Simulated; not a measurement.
A structure of Bi2Se3 (tetradymite start, 60-atom cell) (held in this type by symmetry, stable or not) off equilibrium:

```yaml
crystal:
  lattice:
    - [8.36000, 0.00000, 0.00000]
    - [-4.18000, 7.23997, 0.00000]
    - [0.00000, 0.00000, 28.90000]
  atoms:
    - { symbol: Bi, position: [0.00000, 0.00000, 0.40000] }
    - { symbol: Bi, position: [0.00000, 0.50000, 0.40000] }
    - { symbol: Bi, position: [0.50000, 0.00000, 0.40000] }
    - { symbol: Bi, position: [0.50000, 0.50000, 0.40000] }
    - { symbol: Bi, position: [0.33333, 0.16667, 0.73333] }
    - { symbol: Bi, position: [0.33333, 0.66667, 0.73333] }
    - { symbol: Bi, position: [0.16667, 0.33333, 0.06667] }
    - { symbol: Bi, position: [0.16667, 0.83333, 0.06667] }
    - { symbol: Bi, position: [0.83333, 0.16667, 0.73333] }
    - { symbol: Bi, position: [0.83333, 0.66667, 0.73333] }
    - { symbol: Bi, position: [0.66667, 0.33333, 0.06667] }
    - { symbol: Bi, position: [0.66667, 0.83333, 0.06667] }
    - { symbol: Bi, position: [0.00000, 0.00000, 0.60000] }
    - { symbol: Bi, position: [0.00000, 0.50000, 0.60000] }
    - { symbol: Bi, position: [0.50000, 0.00000, 0.60000] }
    - { symbol: Bi, position: [0.50000, 0.50000, 0.60000] }
    - { symbol: Bi, position: [0.33333, 0.16667, 0.93333] }
    - { symbol: Bi, position: [0.33333, 0.66667, 0.93333] }
    - { symbol: Bi, position: [0.16667, 0.33333, 0.26667] }
    - { symbol: Bi, position: [0.16667, 0.83333, 0.26667] }
    - { symbol: Bi, position: [0.83333, 0.16667, 0.93333] }
    - { symbol: Bi, position: [0.83333, 0.66667, 0.93333] }
    - { symbol: Bi, position: [0.66667, 0.33333, 0.26667] }
    - { symbol: Bi, position: [0.66667, 0.83333, 0.26667] }
    - { symbol: Se, position: [0.00000, 0.00000, 0.00000] }
    - { symbol: Se, position: [0.00000, 0.50000, 0.00000] }
    - { symbol: Se, position: [0.50000, 0.00000, 0.00000] }
    - { symbol: Se, position: [0.50000, 0.50000, 0.00000] }
    - { symbol: Se, position: [0.33333, 0.16667, 0.33333] }
    - { symbol: Se, position: [0.33333, 0.66667, 0.33333] }
    - { symbol: Se, position: [0.16667, 0.33333, 0.66667] }
    - { symbol: Se, position: [0.16667, 0.83333, 0.66667] }
    - { symbol: Se, position: [0.83333, 0.16667, 0.33333] }
    - { symbol: Se, position: [0.83333, 0.66667, 0.33333] }
    - { symbol: Se, position: [0.66667, 0.33333, 0.66667] }
    - { symbol: Se, position: [0.66667, 0.83333, 0.66667] }
    - { symbol: Se, position: [0.00000, 0.00000, 0.21100] }
    - { symbol: Se, position: [0.00000, 0.50000, 0.21100] }
    - { symbol: Se, position: [0.50000, 0.00000, 0.21100] }
    - { symbol: Se, position: [0.50000, 0.50000, 0.21100] }
    - { symbol: Se, position: [0.33333, 0.16667, 0.54433] }
    - { symbol: Se, position: [0.33333, 0.66667, 0.54433] }
    - { symbol: Se, position: [0.16667, 0.33333, 0.87767] }
    - { symbol: Se, position: [0.16667, 0.83333, 0.87767] }
    - { symbol: Se, position: [0.83333, 0.16667, 0.54433] }
    - { symbol: Se, position: [0.83333, 0.66667, 0.54433] }
    - { symbol: Se, position: [0.66667, 0.33333, 0.87767] }
    - { symbol: Se, position: [0.66667, 0.83333, 0.87767] }
    - { symbol: Se, position: [0.00000, 0.00000, 0.78900] }
    - { symbol: Se, position: [0.00000, 0.50000, 0.78900] }
    - { symbol: Se, position: [0.50000, 0.00000, 0.78900] }
    - { symbol: Se, position: [0.50000, 0.50000, 0.78900] }
    - { symbol: Se, position: [0.33333, 0.16667, 0.12233] }
    - { symbol: Se, position: [0.33333, 0.66667, 0.12233] }
    - { symbol: Se, position: [0.16667, 0.33333, 0.45567] }
    - { symbol: Se, position: [0.16667, 0.83333, 0.45567] }
    - { symbol: Se, position: [0.83333, 0.16667, 0.12233] }
    - { symbol: Se, position: [0.83333, 0.66667, 0.12233] }
    - { symbol: Se, position: [0.66667, 0.33333, 0.45567] }
    - { symbol: Se, position: [0.66667, 0.83333, 0.45567] }
```

Method: PBE+D3(BJ) (plane waves to 420 eV, PAW). Scalar-relativistic, without spin–orbit coupling. Its k-point mesh 3×3×1, Fermi–Dirac width 0.01 eV.

What forces act on the atoms (eV/Å, in the order given), and what is the pressure?


```tsv
atom	Fx	Fy	Fz
Bi1	0.000	0.000	0.237
Bi2	0.000	0.000	0.237
Bi3	0.000	0.000	0.237
Bi4	0.000	0.000	0.237
Bi5	0.000	0.000	0.237
Bi6	0.000	0.000	0.237
Bi7	0.000	0.000	0.237
Bi8	0.000	0.000	0.237
Bi9	0.000	0.000	0.237
Bi10	0.000	0.000	0.237
Bi11	0.000	0.000	0.237
Bi12	0.000	0.000	0.237
Bi13	0.000	0.000	-0.237
Bi14	0.000	0.000	-0.237
Bi15	0.000	0.000	-0.237
Bi16	0.000	0.000	-0.237
Bi17	0.000	0.000	-0.237
Bi18	0.000	0.000	-0.237
Bi19	0.000	0.000	-0.237
Bi20	0.000	0.000	-0.237
Bi21	0.000	0.000	-0.237
Bi22	0.000	0.000	-0.237
Bi23	0.000	0.000	-0.237
Bi24	0.000	0.000	-0.237
Se25	0.000	0.000	0.000
Se26	0.000	0.000	0.000
Se27	0.000	0.000	0.000
Se28	0.000	0.000	0.000
Se29	0.000	0.000	0.000
Se30	0.000	0.000	0.000
Se31	0.000	0.000	0.000
Se32	0.000	0.000	0.000
Se33	0.000	0.000	0.000
Se34	0.000	0.000	0.000
Se35	0.000	0.000	0.000
Se36	0.000	0.000	0.000
Se37	0.000	0.000	0.285
Se38	0.000	0.000	0.285
Se39	0.000	0.000	0.285
Se40	0.000	0.000	0.285
Se41	0.000	0.000	0.285
Se42	0.000	0.000	0.285
Se43	0.000	0.000	0.285
Se44	0.000	0.000	0.285
Se45	0.000	0.000	0.285
Se46	0.000	0.000	0.285
Se47	0.000	0.000	0.285
Se48	0.000	0.000	0.285
Se49	0.000	0.000	-0.285
Se50	0.000	0.000	-0.285
Se51	0.000	0.000	-0.285
Se52	0.000	0.000	-0.285
Se53	0.000	0.000	-0.285
Se54	0.000	0.000	-0.285
Se55	0.000	0.000	-0.285
Se56	0.000	0.000	-0.285
Se57	0.000	0.000	-0.285
Se58	0.000	0.000	-0.285
Se59	0.000	0.000	-0.285
Se60	0.000	0.000	-0.285
```

Pressure: -1.89 GPa.
